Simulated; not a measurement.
The starting structures come from a database of crystals and need not be the phases stable at ambient conditions.

Consider the following.

```xyz
2
Lattice="2.9479 0.0000 0.0000 0.0000 2.9479 0.0000 0.0000 0.0000 2.9479" Properties=species:S:1:pos:R:3 pbc="T T T"
Mn     1.4740     1.4740     1.4740
Al     0.0000     0.0000     0.0000
```

Space group of this cell: Pm-3m, CsCl type. The cell is taken as given; by PBEsol its mean pressure is -5.3 GPa.

Signs of the converged moments (0: under 0.4 μB), in the order of the atoms: + 0.

Computed with PBEsol (plane waves, PAW).

Varied: the period of the mesh of the couplings. Costs are rough processor-time ratios of whole runs on one shared host; the tightest setting serves as the reference and is not exact either. The collinear order is imposed.

| setting | rough cost against the tightest | mean-field ordering temperature (K) |
|---|---|---|
| 8×8×8 | about 1/7 | 272 |
| 10×10×10 | about 1/5 | 270 |
| 14×14×14 | within a factor of 2 | 306 |
| 16×16×16 | 1 | 280 |

**Question.** Read from the table: which is the loosest setting from which on the mean-field ordering temperature stays within 14 K of the tightest setting's, and does the agreement of the looser meshes show convergence?

**Answer.** Only the tightest, 16×16×16: the series has not settled, and the next looser one is off by about 25 K. The two loosest meshes lie within 14 K of the tightest, but that is no sign of convergence, since the value jumps in between.
